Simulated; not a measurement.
The reference is CaCl₂ (space group Pnnm, No. 58; a = 6.197 Å, b = 6.420 Å, c = 4.125 Å). Axes: x, y, z lie along a, b, c of the conventional cell.

Perturbation: biaxial strain −3.92 %, plane normal [001], relaxed out of plane (Cartesian); in-plane vectors clamped, the third vector and the atoms free.

Levels (PAW): PBEsol (420 eV, scalar-relativistic without spin-orbit coupling); r2SCAN (500 eV, without spin-orbit coupling); HSE06 (420 eV, no spin-orbit coupling).

One geometry, relaxed with PBEsol, under each level:

| level | band gap | lowest conduction level above the VBM at special points | pressure |
|---|---|---|---|
| PBEsol | 5.35 eV | Γ 5.35 eV; T 5.48 eV; Y 5.77 eV; S 5.77 eV | 1.27 GPa |
| r2SCAN | 6.03 eV | Γ 6.03 eV; T 6.19 eV; Y 6.45 eV; S 6.46 eV | 2.57 GPa |
| HSE06 | [?] | [?] | – |

Problem. Give the withheld HSE06 results.

Solution. 
- HSE06, band gap: 6.99 eV
- HSE06, lowest conduction level above the VBM at special points: Γ 6.99 eV; T 7.20 eV; Y 7.46 eV

Single points use the geometry relaxed with PBEsol. Their cutoffs differ, which shifts pressures a little. Stability against distortions was not tested.
